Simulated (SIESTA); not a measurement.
Input and output of a self-consistent single point for Co (Fm-3m, 1 atom in the cell) (SIESTA).

Method of the run: SIESTA with LDA PW92, numerical atomic orbitals TZP, PseudoDojo LDA standard norm-conserving potentials (rewritten from UPF to PSML).

The change in words: lattice scaled by 0.98. Reference geometry:
```
CELL_PARAMETERS angstrom
      0.00000     1.73997     1.73997
      1.73997     0.00000     1.73997
      1.73997     1.73997     0.00000
ATOMIC_POSITIONS crystal
  Co 0.00000 0.00000 0.00000
```
Moments meant for the start (each program seeds them in its own way; μB, in the order of the atoms Co): 3.0.

Reference input (self-consistent single point, DFT, LDA PW92, numerical atomic orbitals TZP, PseudoDojo LDA standard norm-conserving potentials (rewritten from UPF to PSML)): XC.functional = LDA; XC.authors = PW92; potentials = PseudoDojo LDA standard; PAO.BasisSize = TZP; PAO.EnergyShift = 0.01 Ry; MeshCutoff = 400 Ry; kgrid.MonkhorstPack = 13 13 13; OccupationFunction = FD; ElectronicTemperature = 100 meV; Spin = polarized; DM.InitSpin = [1 +3.00]; MaxSCFIterations = 150. This run's input differs from it in these lines:

```diff
@@ -11,5 +11,5 @@
 %block LatticeVectors
-     0.000000000    1.739967000    1.739967000
-     1.739967000    0.000000000    1.739967000
-     1.739967000    1.739967000    0.000000000
+     0.000000000    1.705168000    1.705168000
+     1.705168000    0.000000000    1.705168000
+     1.705168000    1.705168000    0.000000000
 %endblock LatticeVectors
```

Output, abridged:

```
        iscf     Eharris(eV)        E_KS(eV)     FreeEng(eV)     dDmax    Ef(eV) dHmax(eV)
   scf:    1    -4142.200713    -4154.414940    -4154.446428  1.170725 -1.802984 12.290187
     spin moment: {S} , |S| = {        0.0        0.0    1.86475 }     1.86475
   scf:    2    -4157.467899    -4156.032322    -4156.065472  0.150502 -2.523411  8.829083
     spin moment: {S} , |S| = {        0.0        0.0    1.82301 }     1.82301
   scf:    3    -4158.230075    -4157.694436    -4157.727047  0.305866 -4.336808  0.520680
     spin moment: {S} , |S| = {        0.0        0.0    1.68783 }     1.68783
   [... lines left out ...]
     spin moment: {S} , |S| = {        0.0        0.0    1.49320 }     1.49320
   scf:   12    -4157.707497    -4157.707350    -4157.751364  0.000245 -4.592980  0.001080
     spin moment: {S} , |S| = {        0.0        0.0    1.49497 }     1.49497
   scf:   13    -4157.707549    -4157.707449    -4157.751364  0.000156 -4.592448  0.000194
     spin moment: {S} , |S| = {        0.0        0.0    1.49615 }     1.49615
   scf:   14    -4157.707460    -4157.707455    -4157.751364  0.000015 -4.592422  0.000166
     spin moment: {S} , |S| = {        0.0        0.0    1.49622 }     1.49622
SCF Convergence by DM+H criterion
max |DM_out - DM_in|         :     0.0000149924
max |H_out - H_in|      (eV) :     0.0001655323
SCF cycle converged after 14 iterations

Using DM_out to compute the final energy and forces

siesta: E_KS(eV) =            -4157.7075

siesta: E_KS - E_eggbox =     -4157.7075

siesta: Atomic forces (eV/Ang):
     1   -0.000000   -0.000000    0.000000
   Tot   -0.000000   -0.000000    0.000000
   Max    0.000000
   Res    0.000000    sqrt( Sum f_i^2 / 3N )
   Max    0.000000    constrained

Stress tensor Voigt[x,y,z,yz,xz,xy] (kbar):       58.89       58.89       58.89        0.00        0.00        0.00
(Free)E + p*V (eV/cell)    -4158.1158
Target enthalpy (eV/cell)    -4157.7514

siesta: Program's energy decomposition (eV):
siesta: FreeEng =     -4157.751364

siesta: Stress tensor (static) (eV/Ang**3):
   [... lines left out ...]
siesta: Cell volume =          9.915886 Ang**3
siesta:         -58.88609442        -58.88609442  kBar
   [... lines left out ...]
              0.184   0.184   0.679   0.679   0.640   0.679   0.640  -0.103

             -0.103  -0.082  -0.103  -0.082   0.034   0.034   0.001   0.034

              0.001

mulliken: Qtot =        7.752

Mulliken Atomic Populations:
Atom #   charge [q] valence [e]      Sz [e]  Species
     1     0.000000   17.000000    1.496217  Co
 Total     0.000000                1.496217
```

The run converged in 14 iterations. Against the reference run the free energy goes down by 44.6 meV/atom, the pressure goes from -17.98 to -5.89 GPa and the size of the net moment goes from 1.59 to 1.50 μB/atom.

The starting cell comes from a database of computed structures (which also holds hypothetical and non-ambient phases and stackings), without a prior relaxation at this level. Its lattice was rescaled by a random factor within 2.5 % of one. For this run, on top of that: lattice scaled by 0.98. With one magnetic atom in the cell only a parallel order is possible. Values carry the incompleteness of an atom-centred basis. With a pressure of about -6 GPa the cell is away from its equilibrium volume at this level.

Cost on one core of a shared machine: roughly 80 s.
